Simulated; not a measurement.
For GaSb (model structure, started from the litharge type, relaxed to a layered CuAu-like order, P4/mmm, No. 123, 2 atoms in the primitive cell, whose a and c are given), PBEsol (PAW) gives:

```
Quantity                      Result
---------------------  -------------
lattice constant a           3.185 Å
lattice parameter c          4.557 Å
enthalpy of formation  0.114 eV/atom
```

**Question.** What does PBE-D3(BJ) (PAW) give for the same quantities?

**Answer.** 
- lattice constant a: 3.192 Å (grows by 0.2 %)
- lattice parameter c: 4.560 Å (rises by 0.1 %)
- formation enthalpy: 0.100 eV/atom (decreases by 0.014 eV/atom)

Changes are worked out from the printed values.

Unless a cell is named, each level is at its own relaxed cell (PBEsol 23.10, PBE-D3(BJ) 23.23 Å³/atom).

Levels without +SOC leave out spin–orbit coupling, which shifts energies and cells of such heavy elements.

The program's density-functional and Hartree–Fock values are scalar-relativistic unless marked +SOC, with PAW data made under PBE.

A model structure was made by putting elements into a prototype or built by hand; it is no filed structure, need not be a known phase, and can be a saddle point held by its symmetry.
